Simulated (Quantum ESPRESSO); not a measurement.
A self-consistent single point of BiPt (P6_3/mmc, 4 atoms in the cell) with Quantum ESPRESSO.

Level of theory: rVV10, SSSP 1.1.2 efficiency (PBE) pseudopotentials (plane waves; Quantum ESPRESSO 7.5).

```
BiPt
1.0
    3.84263     0.00000     0.00000
   -1.92132     3.32782     0.00000
    0.00000     0.00000     7.48304
Bi Pt
2 2
Direct
  0.00000   0.00000   0.00000
  0.00000   0.00000   0.50000
  0.33333   0.66667   0.25000
  0.66667   0.33333   0.75000
```

Reference input (self-consistent single point, DFT, LDA (PW92), plane waves, PseudoDojo standard norm-conserving (LDA) pseudopotentials): ecutwfc = 85 Ry; occupations = smearing; smearing = fermi-dirac; degauss = 0.0099958 Ry; potentials = {Bi: Bi.upf, Pt: Pt.upf}; K_POINTS = automatic 7 7 3 0 0 0; conv_thr = 1e-10 Ry; mixing_beta = 0.7. This run's input differs from it in these lines:

```diff
@@ -15,3 +15,4 @@
    ntyp = 2
-   ecutwfc = 85
+   ecutwfc = 40
+   ecutrho = 320
    occupations = 'smearing'
@@ -19,2 +20,3 @@
    degauss = 0.0099958
+   input_dft = 'rvv10'
 /
@@ -25,4 +27,4 @@
 ATOMIC_SPECIES
-Bi   208.9804  Bi.upf
-Pt   195.0840  Pt.upf
+Bi   208.9804  Bi_pbe_v1.uspp.F.UPF
+Pt   195.0840  pt_pbe_v1.4.uspp.F.UPF
 ATOMIC_POSITIONS crystal
```

Output, abridged:

```
     Self-consistent Calculation

     iteration #  1     ecut=    40.00 Ry     beta= 0.70

---- Real-time Memory Report at c_bands before calling an iterative solver
           251 MiB given to the printing process from OS
            69 MiB allocation reported by mallinfo(arena+hblkhd)
------------------

     negative rho (up, down):  4.096E-01 0.000E+00

     ----------------------------------------------------------------

     Non-local correlation energy =              0.633535445649502

     ----------------------------------------------------------------

     total energy              =    -788.88767746 Ry
   [... lines left out ...]

     total energy              =    -792.55327182 Ry
     estimated scf accuracy    <          2.1E-10 Ry

     iteration # 12     ecut=    40.00 Ry     beta= 0.70

---- Real-time Memory Report at c_bands before calling an iterative solver
           298 MiB given to the printing process from OS
           101 MiB allocation reported by mallinfo(arena+hblkhd)
------------------

     negative rho (up, down):  4.289E-01 0.000E+00

     ----------------------------------------------------------------

     Non-local correlation energy =              0.665178334155751

     ----------------------------------------------------------------
     End of self-consistent calculation

     the Fermi energy is    14.4080 ev

!    total energy              =    -792.55327182 Ry
     estimated scf accuracy    <          5.0E-12 Ry
     smearing contrib. (-TS)   =      -0.00763542 Ry
     internal energy E=F+TS    =    -792.54563640 Ry

     convergence has been achieved in  12 iterations

     negative rho (up, down):  4.289E-01 0.000E+00

     ----------------------------------------------------------------

     Non-local correlation energy =              0.665178334155751

     ----------------------------------------------------------------

     Forces acting on atoms (cartesian axes, Ry/au):

     atom    1 type  1   force =    -0.00000000   -0.00000000    0.00000000
   [... zero for the other atoms too ...]

   [... lines left out ...]
     Total force =     0.000000     Total SCF correction =     0.000000
   [... lines left out ...]

     ----------------------------------------------------------------

          total   stress  (Ry/bohr**3)                   (kbar)     P=       11.32
   0.00007604  -0.00000000   0.00000000           11.19       -0.00        0.00
  -0.00000000   0.00007604  -0.00000000           -0.00       11.19       -0.00
  -0.00000000   0.00000000   0.00007884           -0.00        0.00       11.60

   JOB DONE.
```

The run converged in 12 iterations. Against the reference run the pressure goes from -8.02 to 1.13 GPa.

The starting cell comes from a database of computed structures (which also holds hypothetical and non-ambient phases and stackings), without a prior relaxation at this level. Spin polarisation is off.

Cost on one core of a shared machine: roughly 70 s.
